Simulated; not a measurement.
**Response to strain in InAgTe2**

Start from InAgTe$_{2}$ in the chalcopyrite structure (space group I-42d, No. 122).

```xyz
8
Lattice="-3.2844 3.2844 6.5016 3.2844 -3.2844 6.5016 3.2844 3.2844 -6.5016" Properties=species:S:1:pos:R:3 pbc="T T T"
Ag     0.0000     3.2844     3.2508
Ag     0.0000     0.0000     0.0000
In     3.2844     0.0000     3.2508
In     0.0000     0.0000     6.5016
Te     1.6422     1.6055    -1.6254
Te     1.6422     1.6789     4.8762
Te     1.6789    -1.6422     8.1269
Te     1.6055     4.9266     1.6254
```

Cartesian axes are those of the cell as printed.

Strains are applied to the cell and any free atomic positions relax; under biaxial strain the out-of-plane vector relaxes too.

Levels (PAW): PBE (420 eV, scalar-relativistic without spin-orbit coupling); PBEsol (420 eV, no SOC).

The base cell above is that of PBE; each level relaxes its own structures.

Notes on the quantities. pressure: mean of the normal stresses, compression positive.

```json
[
 {"case": "biaxial strain −3.82 %, plane normal [001], relaxed out of plane", "pressure, PBE": "1.1 GPa", "pressure, PBEsol": "(withheld)"},
 {"case": "biaxial strain −1.49 %, plane normal [001], relaxed out of plane", "pressure, PBE": "0.38 GPa", "pressure, PBEsol": "(withheld)"},
 {"case": "biaxial strain +0.84 %, plane normal [001], relaxed out of plane", "pressure, PBE": "-0.2 GPa", "pressure, PBEsol": "(withheld)"},
 {"case": "biaxial strain +2.41 %, plane normal [001], relaxed out of plane", "pressure, PBE": "-0.6 GPa", "pressure, PBEsol": "-0.6 GPa"},
 {"case": "uniaxial strain ε_xx = −5.02 %", "pressure, PBE": "2.10 GPa", "pressure, PBEsol": "2.56 GPa"},
 {"case": "uniaxial strain ε_xx = +1.55 %", "pressure, PBE": "-0.5 GPa", "pressure, PBEsol": "(withheld)"},
 {"case": "uniaxial strain ε_yy = −5.48 %", "pressure, PBE": "2.32 GPa", "pressure, PBEsol": "2.83 GPa"},
 {"case": "uniaxial strain ε_yy = −0.70 %", "pressure, PBE": "0.25 GPa", "pressure, PBEsol": "0.32 GPa"},
 {"case": "uniaxial strain ε_yy = +0.78 %", "pressure, PBE": "-0.3 GPa", "pressure, PBEsol": "-0.3 GPa"},
 {"case": "uniaxial strain ε_zz = +0.46 %", "pressure, PBE": "-0.2 GPa", "pressure, PBEsol": "-0.2 GPa"},
 {"case": "strain tensor (xx, yy, zz, yz, xz, xy) = (−0.21, −0.37, +0.24, +0.36, +0.14, +0.44) %", "pressure, PBE": "0.12 GPa", "pressure, PBEsol": "(withheld)"},
 {"case": "tensor shear ε_xy = +2.18 %", "pressure, PBE": "-0.01 GPa", "pressure, PBEsol": "(withheld)"}
]
```

Task: Some entries are withheld; estimate them.

Result: 
- biaxial strain −3.82 %, plane normal [001], relaxed out of plane, pressure, PBEsol: 1.2 GPa
- biaxial strain −1.49 %, plane normal [001], relaxed out of plane, pressure, PBEsol: 0.42 GPa
- biaxial strain +0.84 %, plane normal [001], relaxed out of plane, pressure, PBEsol: -0.2 GPa
- uniaxial strain ε_xx = +1.55 %, pressure, PBEsol: -0.7 GPa
- strain tensor (xx, yy, zz, yz, xz, xy) = (−0.21, −0.37, +0.24, +0.36, +0.14, +0.44) %, pressure, PBEsol: 0.15 GPa
- tensor shear ε_xy = +2.18 %, pressure, PBEsol: -0.01 GPa

The two levels differ by at most about 0.5 GPa. Near ties aside, they put the cases in the same order.

The mesh was chosen for an insulator and is coarse for the gapless case. Whether these cells are dynamically stable was not tested. The final runs are not spin-polarised.
